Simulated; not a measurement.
```yaml
crystal:
  lattice:
    - [3.89174, 0.00000, 0.00000]
    - [-1.94587, 3.37035, 0.00000]
    - [0.00000, 0.00000, 31.84047]
  atoms:
    - { symbol: Al, position: [0.00000, 0.00000, 0.00003] }
    - { symbol: P, position: [0.00000, 0.00000, 0.07513] }
    - { symbol: Al, position: [0.66667, 0.33333, 0.10003] }
    - { symbol: P, position: [0.66667, 0.33333, 0.17493] }
    - { symbol: Al, position: [0.33333, 0.66667, 0.19991] }
    - { symbol: P, position: [0.33333, 0.66667, 0.27482] }
    - { symbol: Al, position: [0.00000, 0.00000, 0.29980] }
    - { symbol: P, position: [0.00000, 0.00000, 0.37470] }
    - { symbol: Al, position: [0.66667, 0.33333, 0.39985] }
    - { symbol: P, position: [0.66667, 0.33333, 0.47495] }
    - { symbol: Al, position: [0.00000, 0.00000, 0.50003] }
    - { symbol: P, position: [0.00000, 0.00000, 0.57510] }
    - { symbol: Al, position: [0.66667, 0.33333, 0.60019] }
    - { symbol: P, position: [0.66667, 0.33333, 0.67529] }
    - { symbol: Al, position: [0.00000, 0.00000, 0.70020] }
    - { symbol: P, position: [0.00000, 0.00000, 0.77510] }
    - { symbol: Al, position: [0.33333, 0.66667, 0.80009] }
    - { symbol: P, position: [0.33333, 0.66667, 0.87500] }
    - { symbol: Al, position: [0.66667, 0.33333, 0.89998] }
    - { symbol: P, position: [0.66667, 0.33333, 0.97487] }
```

All values below come from PBE (plane waves to 420 eV, PAW). No spin–orbit coupling; PBE gaps are too small against experiment. Its k-point mesh 9×9×2, Fermi–Dirac width 0.01 eV.

Problem. Which polytype is this, and how does it compare with the cubic form?

Solution. AlP 10H (hccchhhccc), stacking ACBACACABC, hexagonality 40 %, space group P3m1 (a stacking that need not occur in nature); +1.3 meV/atom against 3C, layer spacing over a = 0.8182 (ideal 0.8165).
